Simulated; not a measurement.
Cost and result by functional for the adsorption energy of SiH3 on the 1x1 (100) surface of rock-salt TiC (cut with top plane C + Ti), one in a 2x2 cell, started at the site 'top C', in the program (plane waves, PAW). Single points on the PBE structure, on one kind of machine; costs are rough ratios of the slab run's core time (references not counted) to the cheapest single point. r2SCAN's cost holds its higher cutoff (500 against 420 eV). Differences are taken against r2SCAN for comparison alone: no measured value is at hand, so the table doesn't rank accuracy.

Host crystal: rock-salt TiC, a metal or without a clear band gap (PBE).

Model: 36-atom slab, 6.6 Å thick at the start under the adsorbate (thin: gaps and levels are the slab's own), 5x5x1 mesh, Fermi-Dirac 0.1 eV, dipole correction, 16 atoms held, the rest relaxed; symmetry of the start imposed; spin-polarised, no spin-orbit, no U, no dispersion correction. The starting moment vanished. At the end it is bonded to C + 2 Ti. In PBE it is, or lies within 0.03 eV of, the lowest of the starts that converged. These notes are the PBE run's. r2SCAN: The program's check for a lower electronic state was not made. Adsorption energies are against SiH4(g) − ½ H2(g). A negative adsorption energy means that the adsorbate is more stable on the surface than in its reference.

| functional | relative cost | adsorption energy (eV) | less r2SCAN (eV) |
|---|---|---|---|
| RPBE | 1 | -0.76 | 0.55 |
| r2SCAN | 2 | -1.32 | 0.00 |
| PBE (the relaxed run's value) | – | -1.12 | 0.19 |

The values span 0.55 eV, while the single points' costs differ by a factor of roughly 2. Differences are of unrounded values.

The program is a first-principles code.
